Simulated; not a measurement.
The starting structures come from a database of crystals and need not be the phases stable at ambient conditions.

 Where the default PAW files enter, the runs use the earlier of the program's two default sets.

Given:

```
FeSbSe
1.0
    6.20110     0.00000     0.00000
    2.46126     5.70076     0.00000
    0.00000     0.00000     6.09303
Fe Sb Se
4 4 4
Cartesian
  5.13316   1.69774   6.04069
  3.52920   4.00302   0.05234
  2.29857   1.15264   2.99418
  6.36380   4.54813   3.09885
  6.23621   2.13767   2.20629
  2.42615   3.56309   3.88674
  1.19552   0.71271   5.25280
  7.46684   4.98806   0.84023
  4.43059   0.98019   3.88912
  4.23177   4.72058   2.20391
  3.00114   1.87019   0.84261
  5.66122   3.83057   5.25042
```

Space group of this cell: P2_1/c. The cell is taken as given.

Transport runs along the normal of the first two printed cell vectors.

The gap is the functional's own. No spin-orbit coupling. Mid-gap values are interpolated on the energy grid.

Question: Estimate the band gap and the smallest decay constant κ at mid-gap that r2SCAN returns for this system.

Answer: Gap 0.73 eV on a 6×6×6 mesh; κ = 0.195 1/Å, at (0.167, 0.500) of the in-plane reciprocal vectors. At the zone centre, at the nearest computed energy, the slowest state has κ = 0.22 1/Å.
